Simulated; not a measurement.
For AlH₃ (R-3c, No. 167; start mp-23933), LDA (PAW) gives:

| Item | Result |
|---|---|
| equilibrium lattice constant a | 4.294 Å |
| c axis length | 11.687 Å |
| formation enthalpy (from fcc Al and H₂ gas; static lattice at 0 K, no zero-point term) | -0.133 eV/atom |

Problem. What does PBE-D4 (plane waves, PAW) give for the same quantities?

Solution. 
- lattice constant a: 4.361 Å (goes up by 1.6 %)
- lattice parameter c: 11.760 Å (increases by 0.6 %)
- formation enthalpy: -0.019 eV/atom (moves by +0.114 eV/atom)

Changes are worked out from the printed values.

Unless a cell is named, each level is at its own relaxed cell (LDA 7.78, PBE-D4 8.07 Å³/atom).

Caveats: the relaxation could not lower the start's symmetry, so the cell can be a saddle point above a distorted one (LDA, PBE-D4). The program's density-functional and Hartree–Fock values are scalar-relativistic unless marked +SOC, with PAW data made under PBE.

A start named mp-… is a Materials Project structure, which can be a computed phase never made.
